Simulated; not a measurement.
What uniaxial strain ε_xx = +1.50 % does to WC

Start from WC (space group P-6m2, No. 187; a = 2.922 Å, c = 2.846 Å; relaxed with 0.1 eV smearing). Axes: x lies along a and z along c of the hexagonal cell.

Perturbation: uniaxial strain ε_xx = +1.50 %, all other strain components held at zero, atoms relaxed at fixed cell.

Computed with an electronic-structure code, PBE, PAW, cutoff 420 eV, no SOC. Settings: 23×23×20 k-points, 0.1 eV Fermi–Dirac smearing.

```json
[
 {"quantity": "space group", "base": "P-6m2 (No. 187)", "changed": "Amm2 (No. 38)", "shift": "–"},
 {"quantity": "energy relative to the base (free energy F)", "base": "0 meV/atom", "changed": "+5.0 meV/atom", "shift": "+5.0 meV/atom"},
 {"quantity": "pressure (mean of the normal stresses, compression positive)", "base": "0.0 GPa", "changed": "-5.2 GPa", "shift": "-5.2 GPa"},
 {"quantity": "band gap", "base": "zero", "changed": "zero", "shift": "–"},
 {"quantity": "stress (xx, yy, zz, yz, xz, xy; compression positive)", "base": "–", "changed": "(-9.9, -3.3, -2.5, 0.0, 0.0, 0.0) GPa", "shift": "–"}
]
```

Whether these cells are dynamically stable was not tested. All final runs are without spin polarisation.
